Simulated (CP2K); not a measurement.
**Zone-centre phonon calculation of PbS (Fm-3m, 2 atoms in the cell) at several settings**

```
CELL_PARAMETERS angstrom
      4.12377     0.00000     0.00000
      2.06189     3.57129     0.00000
      2.06189     1.19043     3.36704
ATOMIC_POSITIONS crystal
  Pb 0.00000 0.00000 0.00000
  S  0.50000 0.50000 0.50000
```

Base: CP2K with PBE, GPW, DZVP-MOLOPT-PBE-GTH basis, GTH-PBE potentials (POTENTIAL_UZH). Its settings: CUTOFF = 400 Ry; REL_CUTOFF = 60 Ry; SMEAR/METHOD = FERMI_DIRAC; ELECTRONIC_TEMPERATURE = 232.09 K; KPOINTS/SCHEME = MONKHORST-PACK 8 8 8; XC_FUNCTIONAL = PBE; Pb/BASIS_SET = DZVP-MOLOPT-PBE-GTH-q4; Pb/POTENTIAL = GTH-PBE-q4; S/BASIS_SET = DZVP-MOLOPT-PBE-GTH-q6; S/POTENTIAL = GTH-PBE-q6; METHOD = GPW; EPS_DEFAULT = 1e-10; NGRIDS = 5; SCF_GUESS = ATOMIC; EPS_SCF = 1e-06; MAX_SCF = 100; ADDED_MOS = 4; MIXING/METHOD = BROYDEN_MIXING; MIXING/ALPHA = 0.3; MIXING/NBUFFER = 12. Starting volume 24.79 Å³ per atom.

Each line gives the change from the base single point and the result:

- EPS_SCF: 1e-06 → 1e-08; SMEAR/METHOD: FERMI_DIRAC → default; ELECTRONIC_TEMPERATURE: 232.09 K → default; XC_FUNCTIONAL: PBE → PADE; EXTRAPOLATION: default → USE_GUESS; DX: default → 0.01 bohr [DFT LDA (Pade form), GPW, DZVP-MOLOPT-PBE-GTH basis, GTH-PBE potentials (POTENTIAL_UZH)]: zone-centre frequencies (cm⁻¹; negative means imaginary) 130, 132, 132.
- EPS_SCF: 1e-06 → 0.0001; EXTRAPOLATION: default → USE_GUESS; DX: default → 0.01 bohr: zone-centre frequencies (cm⁻¹; negative means imaginary) 119, 122, 122.
- EPS_SCF: 1e-06 → 1e-08; KPOINTS/SCHEME: MONKHORST-PACK 8 8 8 → MACDONALD 5 5 5 0.1 0.1 0.1; EXTRAPOLATION: default → USE_GUESS; DX: default → 0.01 bohr: zone-centre frequencies (cm⁻¹; negative means imaginary) -80, 127, 127. The imaginary mode is a numerical artefact of this run, whose coarser, shifted k-mesh breaks the cubic symmetry, and no sign of an unstable crystal.

The starting cell has typed, rounded lattice constants, without a prior relaxation at this level. Its lattice was rescaled by a random factor within 2.5 % of one. Values carry the incompleteness of an atom-centred basis. In the base run, with a pressure of about 7 GPa the cell is away from its equilibrium volume at this level.

Frequencies and response belong to this unrelaxed cell, and polar modes hold no LO-TO splitting. By cubic symmetry the three optical modes should then be equal, so the splittings within each line are numerical.
